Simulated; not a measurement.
## BN: energy against strain

BN (zinc blende, F-43m, 5.953 Å³/atom at rest, cube axes along x, y and z) under a strain ε along a cube axis (axis z), the other axes held. PBE in a plane-wave DFT program (PAW, default set), 420 eV, 16×16×16 Γ-centred mesh, Fermi-Dirac smearing 0.05 eV; ions are relaxed within the symmetry of each cell.

Here s stands for strain and y for E less E0.

```
strain (%)  E less E0 (meV/atom)
----------  --------------------
-3.00                          ?
-1.50                       3.29
-1.00                       1.46
-0.50                       0.35
0.00                        0.00
0.50                        0.36
1.00                        1.43
1.50                        3.22
```

The 7 complete rows are fitted with a parabola, y against s. Least squares gives y = -0.004 - 0.0186·s + 1.4486·s². Residuals (row less fit): 0.007, -0.003, -0.017, 0.004, 0.011, 0.004, -0.007; standard error 0.012 (degrees of freedom: 4). Twice the quadratic coefficient over the volume, 2 × 1.4486 meV × 10⁴ × 0.1602 / 5.953 Å³, is the elastic constant C11 = 780 ± 3 GPa.

Task: Estimate the missing y (s = -3.00); what did the run itself give?

Result: y = -0.004 - 0.0186 × (-3.0) + 1.4486 × (-3.0)² = 13.089 meV/atom. The calculation gives 13.31 meV/atom, 0.221 meV/atom above the prediction (1.7 % of the range of y in the table). The row lies outside the fitted rows, so this is an extrapolation. From the scatter of the fitted rows alone, a prediction at this place has a standard error of 0.046 meV/atom, so the miss is 4.8 times that.

One order more, fitted to all 13 runs of the series, follows each within 0.01, so the miss is the next term of a smooth law. Rows are the converged runs of the series near zero and its far end; series whose fitted rows scatter by over a few per cent of the range, as at a crossing or softening among them, aren't shown in this form. Most that stay on the fit to the last digits aren't either.
